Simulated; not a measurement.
A structure of In-slab on MoS2 (a run towards one local minimum of the spacing) (MoS2 trigonal-prismatic (1H); with S of the lower layer towards In of the upper; layers strained to one cell) off equilibrium:

```yaml
crystal:
  lattice:
    - [3.15398, 0.00000, 0.00000]
    - [-1.57699, 2.73143, 0.00000]
    - [0.00000, 0.00000, 32.16100]
  atoms:
    - { symbol: S, position: [0.66667, 0.33333, 0.27984] }
    - { symbol: Mo, position: [0.33333, 0.66667, 0.32835] }
    - { symbol: S, position: [0.66667, 0.33333, 0.37685] }
    - { symbol: In, position: [0.33333, 0.66667, 0.46703] }
    - { symbol: In, position: [0.66667, 0.33333, 0.55140] }
    - { symbol: In, position: [0.00000, 0.00000, 0.63577] }
    - { symbol: In, position: [0.33333, 0.66667, 0.72015] }
```

Calculation: PBE (plane waves to 420 eV, PAW). Spin–orbit coupling is left out; the runs are not spin-polarised. Its k-point mesh 15×15×1, Fermi–Dirac width 0.05 eV. A dipole correction is on.

What forces act on the atoms (eV/Å, in the order given)?


```
atom     Fx     Fy      Fz
----  -----  -----  ------
S1    0.000  0.000  -0.279
Mo2   0.000  0.000  -0.214
S3    0.000  0.000   0.279
In4   0.000  0.000  -0.132
In5   0.000  0.000   0.182
In6   0.000  0.000  -0.132
In7   0.000  0.000   0.297
```
